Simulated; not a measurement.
The parent structure is TiC in the rock salt structure (space group Fm-3m, No. 225; a = 4.333 Å; relaxed with 0.1 eV smearing). Axes: x, y, z lie along the cube axes.

Level of theory: PBE (PAW, no spin-orbit coupling).

Base values:

The volume per atom is 10.17 Å³.

Now apply this change: biaxial strain −1.00 %, plane normal [001], relaxed out of plane (Cartesian); in-plane vectors clamped, the third vector and the atoms free.

**Question.** What happens to the volume per atom and in-plane stress?

**Answer.** The volume per atom drops by 0.15 Å³ to 10.02 Å³; the mean in-plane stress (compression positive) amounts to +6.1 GPa.

Stability against distortions was not tested. The final runs are not spin-polarised.
